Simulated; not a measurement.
Consider KTlS$_{2}$ (space group R-3m, No. 166; a = 3.984 Å, c = 21.707 Å (hexagonal axes); a hypothetical phase, not in the database extracts checked). Axes: x lies along a and z along c of the hexagonal cell.

All numbers come from plane-wave PAW DFT at the PBEsol level (unnamed code 420 eV), without spin-orbit coupling.

Strains are applied to the cell and any free atomic positions relax; under biaxial strain the out-of-plane vector relaxes too; under stress the whole cell relaxes.

One change was made to it. Results:

The band gap shrinks by 0.01 eV (0.89 eV → 0.88 eV); the volume per atom increases by 0.12 Å³ (24.86 Å³ → 24.98 Å³); the energy rises by 0.4 meV/atom; the smallest direct gap shrinks by 0.023 eV to 0.99 eV.

Which change produced these results?
A) uniaxial stress, 0.5 GPa tension along z
B) biaxial strain +4.27 %, plane normal [001], relaxed out of plane
C) uniaxial strain ε_xx = +5.28 %
D) strain tensor (xx, yy, zz, yz, xz, xy) = (+0.68, +2.27, −0.06, +1.52, +0.85, +0.00) %

A, uniaxial stress, 0.5 GPa tension along z. For comparison, the band gap in the other runs: strain tensor (xx, yy, zz, yz, xz, xy) = (+0.68, +2.27, −0.06, +1.52, +0.85, +0.00) % gives 0.76 eV; biaxial strain +4.27 %, plane normal [001], relaxed out of plane gives 0.62 eV; uniaxial strain ε_xx = +5.28 % gives 0.75 eV.

Spin-orbit coupling, missing from the scalar runs, can matter with Tl. Semilocal Kohn–Sham gaps tend to fall short of experiment. Beyond what the load breaks, stability against distortions was not tested.
